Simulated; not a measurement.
# As: stacking variants

The reference is As in the A7 type structure (space group R-3m, No. 166; a = 3.7611 Å, c = 10.7335 Å (hexagonal axes)).

Each stacking is fully relaxed; shifts [u, v] are in units of the layer's in-plane vectors (at 120° in hexagonal layers), while a₁, a₂ are such vectors taken at 60°.

Calculations: r2SCAN+rVV10 (PAW, without spin-orbit coupling).

Notes on the quantities. energy relative to the base: σ→0 (to 0.01 eV only: unlike meshes or grids).

```json
[
 {"case": "base", "volume per atom": "21.91 Å³", "band gap": "zero", "layer repeat distance": "–", "energy relative to the base": "0.00 eV/atom"},
 {"case": "two layers a cell, second turned by 180° and shifted by 2(a₁+a₂)/3, start P6_3/mmc", "volume per atom": "29.90 Å³", "band gap": "0.99 eV", "layer repeat distance": "5.45 Å", "energy relative to the base": "+0.05 eV/atom"},
 {"case": "one layer a cell, next layer shifted by (a₁+a₂)/3, start R-3m", "volume per atom": "29.66 Å³", "band gap": "0.93 eV", "layer repeat distance": "5.40 Å", "energy relative to the base": "+0.04 eV/atom"},
 {"case": "two layers a cell, second turned by 180° and shifted by [0, 0], start P6_3mc", "volume per atom": "24.34 Å³", "band gap": "zero", "layer repeat distance": "4.31 Å", "energy relative to the base": "0.00 eV/atom"},
 {"case": "one layer a cell, next layer shifted by 2(a₁+a₂)/3, start R-3m (this is the base's own A7 stacking)", "volume per atom": "21.92 Å³", "band gap": "zero", "layer repeat distance": "3.58 Å", "energy relative to the base": "0.00 eV/atom"},
 {"case": "one layer a cell, next layer shifted by [0, 0], start P-3m1", "volume per atom": "25.15 Å³", "band gap": "zero", "layer repeat distance": "4.51 Å", "energy relative to the base": "0.00 eV/atom"},
 {"case": "two layers a cell, second shifted by (a₁+a₂)/3, start P-3m1", "volume per atom": "27.76 Å³", "band gap": "0.33 eV", "layer repeat distance": "10.01 Å for two layers (the other rows: for one layer)", "energy relative to the base": "+0.03 eV/atom"}
]
```

Relaxations keep the symmetry of their start, so a distortion to a lower symmetry or another phase is not found.
